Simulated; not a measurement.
A 54-atom cell of Au on the W site in bcc W, charge 0, off equilibrium (a step of a relaxation). All values below come from PBE, PAW (plane waves to 420 eV). 4×4×4 shifted k-points, no spin polarisation. The relaxation began from host sites. No random moves were made, so the site's symmetry is held.

```
54
Lattice="9.553 0.000 0.000 0.000 9.553 0.000 0.000 0.000 9.553" Properties=species:S:1:pos:R:3 pbc="T T T"
Au     0.000     0.000     0.000
W      1.705     1.705     1.705
W      0.000     0.000     3.115
W      1.601     1.601     4.776
W      0.000     0.000     6.438
W      1.705     1.705     7.848
W      0.000     3.115     0.000
W      1.601     4.776     1.601
W      0.000     3.199     3.199
W      1.597     4.776     4.776
W      0.000     3.199     6.354
W      1.601     4.776     7.952
W      0.000     6.438     0.000
W      1.705     7.848     1.705
W      0.000     6.354     3.199
W      1.601     7.952     4.776
W      0.000     6.354     6.354
W      1.705     7.848     7.848
W      3.115     0.000     0.000
W      4.776     1.601     1.601
W      3.199     0.000     3.199
W      4.776     1.597     4.776
W      3.199     0.000     6.354
W      4.776     1.601     7.952
W      3.199     3.199     0.000
W      4.776     4.776     1.597
W      3.223     3.223     3.223
W      4.776     4.776     4.776
W      3.223     3.223     6.330
W      4.776     4.776     7.956
W      3.199     6.354     0.000
W      4.776     7.952     1.601
W      3.223     6.330     3.223
W      4.776     7.956     4.776
W      3.223     6.330     6.330
W      4.776     7.952     7.952
W      6.438     0.000     0.000
W      7.848     1.705     1.705
W      6.354     0.000     3.199
W      7.952     1.601     4.776
W      6.354     0.000     6.354
W      7.848     1.705     7.848
W      6.354     3.199     0.000
W      7.952     4.776     1.601
W      6.330     3.223     3.223
W      7.956     4.776     4.776
W      6.330     3.223     6.330
W      7.952     4.776     7.952
W      6.354     6.354     0.000
W      7.848     7.848     1.705
W      6.330     6.330     3.223
W      7.952     7.952     4.776
W      6.330     6.330     6.330
W      7.848     7.848     7.848
```

Problem. Which atoms (counted from 1) feel the largest forces, and how much energy is released from this frame to the end of the relaxation?

Solution. 
| atom | Fx | Fy | Fz | size (eV/Å) |
|---|---|---|---|---|
| W2 | -1.49 | -1.49 | -1.49 | 2.59 |
| W6 | -1.49 | -1.49 | 1.49 | 2.59 |
| W14 | -1.49 | 1.49 | -1.49 | 2.59 |
| W18 | -1.49 | 1.49 | 1.49 | 2.59 |
| W50 | 1.49 | 1.49 | -1.49 | 2.59 |
| W54 | 1.49 | 1.49 | 1.49 | 2.59 |
| W42 | 1.49 | -1.49 | 1.49 | 2.59 |
| W38 | 1.49 | -1.49 | -1.49 | 2.59 |
From this frame to the end the energy falls by 1.91 eV. Most of that is no relaxation energy of the defect: this step overshot and lies above the start, and from the host sites the relaxation releases only 0.20 eV.
